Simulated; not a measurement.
PBE against r2SCAN: Li2O, tensor shear ε_yz = −2.16 %

Base system: Li₂O in the anti-fluorite structure (space group Fm-3m, No. 225; a = 4.626 Å). Axes: x, y, z lie along the cube axes.

(Cell as relaxed with PBE.)

Levels (PAW): PBE (420 eV, without spin-orbit coupling); r2SCAN (500 eV, without spin-orbit coupling).

Each level relaxes its own structure.

| base | PBE | r2SCAN |
|---|---|---|
| volume per atom | 8.25 Å³ | 7.97 Å³ |
| lattice parameter a | 4.626 Å | 4.573 Å |
| band gap | 4.98 eV | 5.77 eV |

The change: a pure shear with ε_yz = ε_zy = -0.0216; the atoms relax in the strained cell.

```csv
quantity,PBE,r2SCAN
band gap,4.92 eV,(withheld)
smallest direct gap,5.16 eV,(withheld)
"stress (xx, yy, zz, yz, xz, xy; compression positive)","(0.09, 0.20, 0.20, 2.39, 0.00, 0.00) GPa",(withheld)
electron mass,"0.86 mₑ along k, 0.44 mₑ across (at X)",(withheld)
```

Question: Predict the r2SCAN column.

Answer: 
- band gap, r2SCAN: 5.70 eV
- smallest direct gap, r2SCAN: 6.12 eV
- stress (xx, yy, zz, yz, xz, xy; compression positive), r2SCAN: (0.11, 0.22, 0.22, 2.76, 0.00, 0.00) GPa
- electron mass, r2SCAN: 0.81 mₑ along k, 0.43 mₑ across (at X)

PBE's band gap lies 0.78 eV below r2SCAN's; PBE's smallest direct gap lies 0.96 eV below r2SCAN's. Neither level is exact; r2SCAN is the comparison here, not a measurement.

Masses are band curvatures over ±0.01 Å⁻¹ around the edge. Along k means along the line from Γ to the band edge. Stability against distortions was not tested.
